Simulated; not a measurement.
Consider VO₂ in the rutile structure (space group P4_2/mnm, No. 136; a = 4.5372 Å, c = 2.8031 Å; ferromagnetic in this calculation, whereas the real rutile phase is a paramagnetic metal).

Calculations: PBEsol, without spin-orbit coupling, earlier PAW set.

Base values:

- Magnetic state = ferromagnetic
- Volume per atom = 9.62 Å³

Modification: the run starts spin-polarised, with antiferromagnetic order along the V chains parallel to c, in a 12-atom cell (cell doubled with q = (0, 0, 1/2) in the reciprocal basis of the base), and the cell is relaxed again.

Starting cell:

```xyz
12
Lattice="-4.5372 0.0000 0.0000 0.0000 -4.5372 0.0000 0.0000 0.0000 5.6062" Properties=species:S:1:pos:R:3 pbc="T T T"
V      0.0000     0.0000     1.4016
V      0.0000     0.0000     4.2047
V     -2.2686    -2.2686     0.0000
V     -2.2686    -2.2686     2.8031
O     -3.1807    -3.1807     1.4016
O     -3.1807    -3.1807     4.2047
O     -1.3565    -1.3565     1.4016
O     -1.3565    -1.3565     4.2047
O     -0.9121    -3.6251     0.0000
O     -0.9121    -3.6251     2.8031
O     -3.6251    -0.9121     0.0000
O     -3.6251    -0.9121     2.8031
```

### Question
What does the calculation give for the magnetic state and volume per atom after the change?

### Answer
The magnetic state goes from ferromagnetic to non-magnetic; the volume per atom shrinks by 0.08 Å³ to 9.54 Å³.

Other magnetic orders, which the real material may have, were not ruled out. Stability against distortions was not tested. The antiparallel starting moments died away, and the non-magnetic state reached lies higher in energy than the ferromagnetic base, so it is not the ground state at this level; another magnetic solution may exist. No Hubbard U is applied, and correlation can decide whether such a compound is a metal. The base started in Pnnm and relaxed to P4_2/mnm at this level. Spin-polarised in the final run: base; the other runs are not.
